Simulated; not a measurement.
SnTe under a change: Li interstitial (started 2.51 Å from the nearest host atom), symmetric start

Consider a 16-atom supercell of SnTe in the rock salt structure (space group Fm-3m, No. 225; a = 6.409 Å) at its relaxed geometry.

It is then changed as follows: a neutral Li interstitial (started 2.51 Å from the nearest host atom), symmetric start, atoms relaxed at fixed cell.

Calculations: PBE (plane waves to 420 eV, PAW, spin-orbit coupling left out). Settings: 5×5×5 k-points, 0.05 eV Fermi–Dirac smearing.

The pressure goes from zero to 1.3 GPa and the final site of the added atom is 4 Te at 2.81 Å and 4 Sn at 2.98 Å (cubic).

Cost of the whole job for the changed cell (relaxation, final SCF and bands): very roughly 28 core-minutes.

The cell is small, so the values are those of an ordered compound at a high defect concentration; dilute-limit values will differ. The defect started on the symmetric site and kept its symmetry, so it may sit on a saddle. The final runs are not spin-polarised. The defect cell is not spin-polarised.

The program is a quantum-chemistry and plane-wave code.
